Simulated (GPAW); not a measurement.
Input and output of a self-consistent single point for AuBr (P1, 8 atoms in the cell) (GPAW).

Method of the run: PBEsol, GPAW PAW datasets PBEsol (made by gpaw-setup) (plane waves; GPAW).

The change in words: atoms moved at random. Reference geometry:
```
AuBr
1.0
   -3.58466     3.58466     4.58394
    3.58466    -3.58466     4.58394
    3.58466     3.58466    -4.58394
Au Br
4 4
Direct
  0.87500   0.62500   0.75000
  0.37500   0.12500   0.25000
  0.87500   0.12500   0.25000
  0.87500   0.12500   0.75000
  0.44733   0.94733   0.50000
  0.69733   0.69733   0.00000
  0.30267   0.30267   0.00000
  0.05267   0.55267   0.50000
```

Reference input (self-consistent single point, DFT PBEsol, plane waves, GPAW PAW datasets PBEsol (made by gpaw-setup)): mode = pw; ecut = 600 eV; xc = PBEsol; kpts = 3 3 3; mesh shift (steps) = 0 0 0; occupations.name = fermi-dirac; occupations.width = 0 eV; nbands = -4; convergence.forces = 0.001 eV/Å; convergence.bands = -2; symmetry.symmorphic = false; symmetry.tolerance = 0.0005. This run's input differs from it in these lines:

```diff
@@ -8,10 +8,10 @@
                     [3.584660, 3.584660, -4.583935]],
-              positions=[[1.792330, 3.584660, 3.437951],
-                         [-0.000000, 1.792330, 1.145984],
-                         [-1.792330, 3.584660, 3.437951],
-                         [-0.000000, 5.376990, 1.145984],
-                         [3.584660, 0.000000, 4.101063],
-                         [0.000000, -0.000000, 6.393031],
-                         [-0.000000, 0.000000, 2.774839],
-                         [3.584660, 0.000000, 0.482872]],
+              positions=[[1.773726, 3.592095, 3.436246],
+                         [-0.071263, 1.754146, 1.138429],
+                         [-1.818512, 3.648108, 3.436943],
+                         [0.072231, 5.355812, 1.199506],
+                         [3.605562, -0.033635, 4.044227],
+                         [0.015894, 0.024304, 6.403106],
+                         [-0.030774, -0.022444, 2.797003],
+                         [3.622457, 0.020246, 0.464224]],
               pbc=True)
```

Log, with long lists cut:

```
     iter     time        total  log10-change:
                         energy   eigst   dens  force
iter:   1 --:--:--   -23.760194   -0.14
iter:   2 --:--:--   -23.522385   -1.46  -1.34
iter:   3 --:--:--   -22.608615   -1.09  -1.37
iter:   4 --:--:--   -22.775184   -1.50  -1.67
iter:   5 --:--:--   -22.545791   -1.73  -1.79
iter:   6 --:--:--   -22.546666   -2.95  -2.21
iter:   7 --:--:--   -22.554930c  -2.69  -2.24
iter:   8 --:--:--   -22.533045c  -2.53  -2.38
iter:   9 --:--:--   -22.532929c  -3.77  -2.87
iter:  10 --:--:--   -22.534047c  -4.20  -2.85
iter:  11 --:--:--   -22.535022c  -4.45  -2.78
   [... 6 lines left out ...]
   [... lines left out ...]
iter:  21 --:--:--   -22.530980c  -5.44  -3.76
iter:  22 --:--:--   -22.530972c  -6.29  -4.02c
iter:  23 --:--:--   -22.530964c  -5.96  -4.12c
iter:  24 --:--:--   -22.530967c  -6.43  -4.41c
iter:  25 --:--:--   -22.530964c  -6.60  -4.30c
iter:  26 --:--:--   -22.530964c  -6.95  -4.50c
iter:  27 --:--:--   -22.530964c  -7.30  -4.60c
iter:  28 --:--:--   -22.530964c  -7.14  -4.74c
iter:  29 --:--:--   -22.530964c  -6.97  -4.66c
iter:  30 --:--:--   -22.530964c  -7.29  -4.68c
iter:  31 --:--:--   -22.530964c  -7.65c -4.92c
iter:  32 --:--:--   -22.530964c  -7.38  -4.93c
iter:  33 --:--:--   -22.530964c  -7.73c -4.99c -3.22c
Converged after 33 iterations.

Dipole moment: (-10.440681, 10.805338, 0.622217) |e|*Ang

Energy contributions relative to reference atoms: (reference = -2349244.049144)

Kinetic:        -13.740474
Potential:       +6.713501
External:        +0.000000
XC:             -15.971154
Entropy (-ST):   +0.000000
Local:           +0.467163
SIC:             +0.000000
--------------------------
Free energy:    -22.530964
Extrapolated:   -22.530964

Showing only first 2 kpts
 Kpt  Band  Eigenvalues  Occupancy
  0    34      1.89775    2.00000
  0    35      2.42052    2.00000
  0    36      4.28565    0.00000
  0    37      4.37856    0.00000

  1    34      1.90265    2.00000
  1    35      2.18919    2.00000
  1    36      4.68335    0.00000
  1    37      5.43442    0.00000

Fermi level: 3.35309

Gap: 1.865 eV
Transition (v -> c):
   [... lines left out ...]
  2 Au    0.52856   -0.05138    0.44260
  3 Au   -0.05937   -0.63020   -0.56515
  4 Br   -0.01593    0.23885    0.63965
  5 Br   -0.40328   -0.01427   -0.31587
  6 Br    0.02078    0.21481    0.16662
  7 Br   -0.67359    0.00411    0.34126

Stress tensor:
    -0.001568     0.000168     0.001932
     0.000168     0.007051     0.000206
     0.001932     0.000206     0.003480
Stress (GPa, Voigt): [-0.2511  1.1297  0.5576  0.0331  0.3096  0.0269]
```

The run converged in 33 iterations. GPAW prints stress with tension positive. Against the reference run the free energy goes up by 8.9 meV/atom, the pressure goes from -0.21 to -0.48 GPa, the largest force goes from 0.126 to 0.849 eV/Å and the gap on the mesh goes from 1.932 to 1.865 eV.

The starting cell comes from a database of computed structures (which also holds hypothetical and non-ambient phases and stackings), without a prior relaxation at this level. For this run, on top of that: atoms moved at random. Spin-orbit coupling is off.

Cost on one core of a shared machine: roughly 80 s.
